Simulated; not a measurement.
Cell and atoms of liquid or glassy (it is in mid-quench) hafnia (Hf₁₆O₃₂): The frame is taken from the quench, at a set temperature of 2392 K (mean kinetic temperature of the ramp that ends there 2431 K), run with the CHGNet potential and a short-range wall. O atoms were pushed apart under 1.9 Å during the dynamics, to hinder bonds among them. The volume is set by the preparation, not predicted. It is a model cell: composition and starting density were chosen by hand, and all elements were melted together. The stretch lasted under a few ps.

```
HfO2
1.0
    8.47164     0.00000     0.00000
    0.00000     8.47164     0.00000
    0.00000     0.00000     8.47164
Hf O
16 32
Cartesian
  2.65528   1.07318   2.06743
  5.89393   8.03220   1.20351
  6.79902   5.11658   3.83327
  3.92945   0.92229   5.18746
  3.64537   6.53064   3.68017
  1.92434   3.63251   3.97981
  8.47131   0.06936   8.02497
  2.14121   3.51669   7.39522
  7.64261   2.42028   2.02818
  0.69069   7.47328   4.97950
  0.92029   6.48791   1.76175
  7.49352   2.14372   5.77925
  4.79031   4.88637   1.13805
  3.92863   6.92736   7.07578
  7.34814   5.21457   7.65329
  5.06087   2.11663   8.17352
  7.75925   6.84224   3.70590
  5.36799   6.42709   2.18600
  5.48748   1.60941   1.41022
  7.11966   1.52173   7.50631
  6.85841   2.65398   3.73032
  4.28172   0.12536   2.92989
  1.77669   7.97637   3.01108
  0.52994   4.69909   2.87547
  3.64814   4.81469   7.28912
  8.03769   0.33970   1.75393
  1.80690   7.56054   0.42710
  1.35464   1.96516   8.41218
  0.71679   4.71403   8.26655
  5.48060   1.78053   5.96349
  4.90561   4.84738   3.39255
  6.94654   4.33651   1.56773
  0.96581   3.21494   5.81279
  4.29535   0.01895   8.27827
  5.05138   7.21466   5.49670
  1.22278   2.35244   2.58309
  6.20010   3.89196   7.82409
  2.84817   5.35073   1.99379
  3.03595   1.87469   6.54373
  3.45153   2.37891   3.77200
  5.55262   6.34452   7.92164
  7.48244   6.73838   0.60573
  3.33819   2.98114   0.73381
  2.68986   7.85982   5.79379
  7.09088   4.64709   5.67784
  2.43056   5.48532   4.85386
  8.44037   6.95652   6.75347
  0.23288   0.95776   5.07019
```

Computed with PBE, scalar-relativistic without spin-orbit coupling (plane waves to 420 eV, PAW). Sampling: one k-point at (1/4, 1/4, 1/4); Fermi-Dirac width 0.1 eV; no spin polarisation.

Question: What static pressure (without the ions' kinetic part) does the frame have on this sampling and cutoff?

Answer: 5.40 GPa

Question: List the forces that the calculation returns.

Answer: 
| atom | Fx | Fy | Fz |
|---|---|---|---|
| Hf1 | 0.44 | 1.97 | -2.39 |
| Hf2 | -0.25 | -1.34 | 0.43 |
| Hf3 | 1.09 | -1.98 | -1.88 |
| Hf4 | 1.44 | 1.13 | -1.83 |
| Hf5 | 2.05 | -0.34 | -0.54 |
| Hf6 | -1.13 | 1.95 | 0.91 |
| Hf7 | 3.76 | 0.72 | 2.80 |
| Hf8 | -0.98 | -0.27 | 2.25 |
| Hf9 | 1.17 | 1.19 | -0.22 |
| Hf10 | 0.68 | 0.34 | -0.45 |
| Hf11 | -1.32 | -2.39 | 0.31 |
| Hf12 | -1.28 | 6.30 | -3.67 |
| Hf13 | -0.73 | -1.91 | -0.98 |
| Hf14 | -1.93 | -3.11 | -0.23 |
| Hf15 | 4.53 | 4.29 | -0.85 |
| Hf16 | -3.35 | 1.66 | -6.07 |
| O17 | 0.89 | 0.87 | 0.10 |
| O18 | 0.42 | 4.08 | -0.77 |
| O19 | 3.46 | -0.31 | 2.70 |
| O20 | 0.96 | -3.06 | 4.79 |
| O21 | 0.78 | 0.26 | 1.07 |
| O22 | -0.43 | -1.51 | 0.64 |
| O23 | -0.03 | -1.98 | 1.68 |
| O24 | -0.59 | 0.30 | 1.23 |
| O25 | 0.30 | 1.81 | 1.16 |
| O26 | -1.98 | 0.76 | -2.14 |
| O27 | -0.14 | 1.32 | -1.46 |
| O28 | -2.87 | -3.73 | 0.94 |
| O29 | 0.04 | 0.51 | 0.43 |
| O30 | 0.13 | -0.34 | -0.27 |
| O31 | -1.97 | -2.31 | 2.25 |
| O32 | -2.11 | -0.50 | 0.79 |
| O33 | -0.86 | 0.70 | -2.44 |
| O34 | 1.39 | 1.79 | 1.50 |
| O35 | -0.52 | 0.29 | -2.03 |
| O36 | -1.21 | -1.15 | 0.27 |
| O37 | -6.30 | -6.95 | 1.72 |
| O38 | 0.31 | 1.92 | 0.40 |
| O39 | 0.99 | 0.85 | 0.66 |
| O40 | -0.53 | -1.36 | -0.51 |
| O41 | 1.06 | -0.22 | 2.94 |
| O42 | 2.36 | 2.38 | 1.02 |
| O43 | 3.36 | -0.21 | 0.00 |
| O44 | -2.55 | 0.48 | -1.78 |
| O45 | 0.65 | -0.46 | -0.26 |
| O46 | -0.70 | 0.46 | -0.71 |
| O47 | 0.09 | 1.43 | -1.18 |
| O48 | 1.40 | -4.32 | -0.36 |
(forces in eV/Å)
